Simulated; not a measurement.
SiF4 (I-43m, No. 217, 5 atoms in the cell)

Computed with PBE-D4 (PAW).

Numerical settings: plane-wave cutoff 520 eV, 10×10×10 k mesh, Fermi–Dirac smearing 0.01 eV, scalar-relativistic PAW data made under PBE.

Cell (relaxed at this level):

```xyz
5
Lattice="-2.7294 2.7294 2.7294 2.7294 -2.7294 2.7294 2.7294 2.7294 -2.7294" Properties=species:S:1:pos:R:3 pbc="T T T"
Si     0.0000     0.0000     0.0000
F      1.8194     1.8194     1.8194
F      0.9100     0.9100    -0.9100
F      0.9100    -0.9100     0.9100
F     -0.9100     0.9100     0.9100
```

- bulk modulus: 7.07 GPa
- band gap: 7.80 eV (indirect)
- smallest direct gap on the k points sampled: 8.36 eV

Note: the relaxation could not lower the start's symmetry, so the cell can be a saddle point above a distorted one.
